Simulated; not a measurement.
Start from Bi$_{2}$Se$_{3}$ in the Bi2Te3 type structure (space group R-3m, No. 166; a = 4.0815 Å, c = 27.6641 Å (hexagonal axes)).

Computed with PBEsol-D3(BJ), no spin-orbit coupling, earlier PAW set.

Each stacking is fully relaxed; shifts [u, v] are in units of the layer's in-plane vectors (at 120° in hexagonal layers), while a₁, a₂ are such vectors taken at 60°.

One change was made to it. Results:

The gap character (in this cell's own zone, which can be folded) is indirect, Γ–M (29 % along) → Γ; the energy rises by 0.05 eV/atom (to 0.01 eV only: unlike meshes or grids); the band gap changes from zero to 0.41 eV; the shortest interatomic distance shrinks by 0.016 bohr to 5.342 bohr; the density falls by 0.75 g/cm³ to 7.42 g/cm³.

### Question
Which of these changes matches the shifts?
A. two layers a cell, second turned by 180° and shifted by (a₁+a₂)/3, start P6_3mc
B. one layer a cell, next layer shifted by [0, 0], start P-3m1
C. two layers a cell, second turned by 180° and shifted by [0, 0], start P6_3/mmc
D. two layers a cell, second shifted by (a₁+a₂)/3, start P-3m1

### Answer
C, two layers a cell, second turned by 180° and shifted by [0, 0], start P6_3/mmc. For comparison, the band gap in the other runs: two layers a cell, second turned by 180° and shifted by (a₁+a₂)/3, start P6_3mc gives 0.19 eV; two layers a cell, second shifted by (a₁+a₂)/3, start P-3m1 gives 0.25 eV; one layer a cell, next layer shifted by [0, 0], start P-3m1 gives 0.11 eV.

Spin-orbit coupling, missing from the scalar runs, can matter with Bi. Whether these cells are dynamically stable was not tested. All final runs are without spin polarisation. Gaps under 0.05 eV, about the width of the smearing, are given as zero. A zero or small gap of Bi2Se3 can be the functional's error rather than a property of the material. k-point labels follow each cell's own Brillouin zone.
